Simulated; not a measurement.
The starting structures come from a database of crystals and need not be the phases stable at ambient conditions.

Consider the following.

```
FeSb
1.0
    4.01481     0.00000     0.00000
   -2.00740     3.47693     0.00000
    0.00000     0.00000     5.01976
Fe Sb
2 2
Cartesian
  0.00000   0.00000   0.00000
  0.00000   0.00000   2.50988
  2.00741   1.15897   1.25494
  0.00000   2.31795   3.76482
```

The cell is taken as given; by PBEsol it stands under a pressure of -5.3 GPa.

Signs of the converged moments (0: under 0.4 μB), in the order of the atoms: + + 0 0.

The collinear ferromagnetic order is imposed and was not compared with others. The moments are laid along axes of the conventional cell, in Cartesian components: c = (0.00, 0.00, 1.00); a = (1.00, 0.00, 0.00); a+2b = (0.00, 1.00, 0.00). Mesh 18×18×10, Fermi-Dirac width 0.05 eV; energies are free energies at that width, and shape anisotropy is left out.

Problem. Compute, with PBEsol with self-consistent spin-orbit coupling, the easy direction and the energies of the other directions.

Solution. Lowest: the basal plane, with a and a+2b equal to the digits shown. E(a) − E(c) = -0.58 meV a cell (-1.3 MJ/m³); E(a+2b) − E(c) = -0.58 meV a cell (-1.3 MJ/m³).
